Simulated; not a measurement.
# By hand: formation energy of YScSi2 (Pmma) from the elements

We look at the formation energy of YScSi2 (Pmma) from the elements. Reaction: Sc (hcp) + Y (hcp) + 2 Si (diamond) → YScSi2 (Pmma). Negative: the products are lower in energy. The value is per atom of the solid.

YScSi2 (Pmma), 16 atoms in the cell; this is a structure built by hand that this text hasn't matched to a measured one. Conventional cell: a = 3.7600 Å, b = 4.1512 Å, c = 20.4810 Å, α = β = γ = 90.00°.

The program with PAW potentials; structures come from PBE relaxations, nuclei static, no net charge. The program runs with its default PAW set. Other levels take these structures. The lattices are those relaxed with PBE, so at other levels the solids can be strained. A dispersion term (D3(BJ), or D4 for r2SCAN) was computed beside these levels and is taken off wherever the name lacks it.

Total energies of the cells in eV, at zero smearing width. They compare only within one column; the weights balance every element.

```csv
cell,atoms,weight,r2SCAN
YScSi2 (Pmma),16,+1,-29127.71393
Sc (hcp),2,−2,-4281.14475
Y (hcp),2,−2,-7719.41305
Si (diamond),2,−4,-1278.13039
```

r2SCAN: (-29127.71393) − 2 × (-4281.14475) − 2 × (-7719.41305) − 4 × (-1278.13039) = -14.077 eV; dividing by 16 atoms gives -0.88 eV/atom.

What follows from the r2SCAN value: A formula unit of YScSi2 has 4 atoms, so it forms with -0.8798 × 4 = -3.519 eV, or -339.5 kJ/mol at 96.485 kJ/mol per eV.
